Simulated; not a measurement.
The starting structures come from a database of crystals and need not be the phases stable at ambient conditions.

 Where the default PAW files enter, the runs use the earlier of the program's two default sets.

Input:

```yaml
crystal:
  lattice:
    - [4.64352, 0.00000, 0.00000]
    - [0.00000, 4.64352, 0.00000]
    - [0.00000, 0.00000, 3.19916]
  atoms:
    - { symbol: Co, position: [0.00000, 0.00000, 0.00000] }
    - { symbol: Co, position: [0.50000, 0.50000, 0.50000] }
    - { symbol: F, position: [0.30434, 0.30434, 0.00000] }
    - { symbol: F, position: [0.69566, 0.69566, 0.00000] }
    - { symbol: F, position: [0.19566, 0.80434, 0.50000] }
    - { symbol: F, position: [0.80434, 0.19566, 0.50000] }
```

Space group of this cell: P4_2/mnm, rutile. The cell is taken as given; by PBE its mean pressure is 5.0 GPa.

Signs of the converged moments (0: under 0.4 μB), in the order of the atoms: + + 0 0 0 0.

Imposed collinear ferromagnetic reference state. Couplings at constrained moments on a 6×6×8 mesh. Fermi-Dirac width 0.05 eV. Tables hold the largest couplings alone.

The couplings belong to E = −Σ(i≠j) J_ij e_i·e_j (unit vectors, each pair twice).

**Question.** State the site moments and the largest exchange couplings according to PBE.

**Answer.** Moments (μB, in spheres of 0.41 times each site's shortest bond): Co1 2.55, Co2 2.55.

```csv
site,partner,distance (Å),neighbours,J (meV)
Co1,Co1,3.20,2,-0.71
Co2,Co2,3.20,2,-0.71
Co1,Co2,3.65,8,-1.61
Co1,Co1,4.64,4,0.14
Co1,Co1,6.57,2,-0.17
Co2,Co2,6.57,2,-0.17
```

**Question.** What do the couplings say of the ground state?

**Answer.** This order is not the lowest of its own couplings; they favour another arrangement of the moments within the same cell.
